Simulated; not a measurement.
## Gap of rocksalt MgO (Fm-3m) by level, uniaxial stress along [001]

```
CELL_PARAMETERS angstrom
      0.00000     2.10703     2.10703
      2.10703     0.00000     2.10703
      2.10703     2.10703     0.00000
ATOMIC_POSITIONS crystal
  Mg 0.00000 0.00000 0.00000
  O  0.50000 0.50000 0.50000
```

One set of cells (cell and atoms relaxed with PBEsol, then loaded; compression positive), bands by the program at 3 levels.

| Level | gap at -3.00 GPa (eV) | gap unloaded (eV) | gap at 3.00 GPa (eV) |
|---|---|---|---|
| PBEsol | 4.530 | 4.620 | 4.666 |
| PBE | 4.639 | 4.730 | 4.775 |
| r2SCAN | 5.522 | 5.614 | 5.664 |

Q: Which carries over between levels, the gap or its change?

A: Shifts from the unloaded gap: PBEsol -0.090 and 0.046 eV; PBE -0.091 and 0.045 eV; r2SCAN -0.092 and 0.050 eV. The unloaded gaps spread over 0.994 eV and the shifts over 0.005 eV, so the levels agree better on the shift. Adding the shifts of PBEsol to the unloaded gap of r2SCAN gives 5.524 and 5.660 eV, against 5.522 and 5.664 eV computed.

 Gaps are resolved to about 0.01 eV; the mean electron masses of the levels agree within half at each load. Every relaxation keeps the rocksalt phase, so a transition, a distortion that breaks the symmetry or fracture can't show.
